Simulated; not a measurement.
# OH on monolayer 1H MoS2, one in a 3x3 cell, started at the site 'top S'

Calculation: PBE (plane waves to 420 eV, PAW).

Set-up: 29 atoms; mesh 2x2x1; 0.01 eV smearing; dipole correction on; 1 atoms held, the rest relaxed; no symmetry held; spin-polarised, ending with about 1.0 μB a cell; orders that need a larger cell were not tried, no spin-orbit, no U, no dispersion correction. At the end it is bonded to S. In PBE it is, or lies within 0.03 eV of, the lowest of the starts that converged.

| Property | Value |
|---|---|
| adsorption energy against H2O(g) − ½ H2(g) | 2.48 eV |
| change of the step from the bottom to the top vacuum level, against the clean slab | -0.10 eV |
| energy released by relaxation | 0.51 eV |
| height of the binding atom over the mean of the host atoms within 0.3 Å of the top one | 1.767 Å |
| magnetic moment of the cell | 1.00 μB |
| nearest host atoms of the binding atom | S at 1.87 Å, S at 3.13 Å, S at 3.40 Å |
| largest move of a host atom | 0.03 Å |
| note | the adsorbate left its starting site by 0.6 Å |
| cost | roughly 28 core-minutes |

A negative adsorption energy means that the adsorbate is more stable on the surface than in its reference.
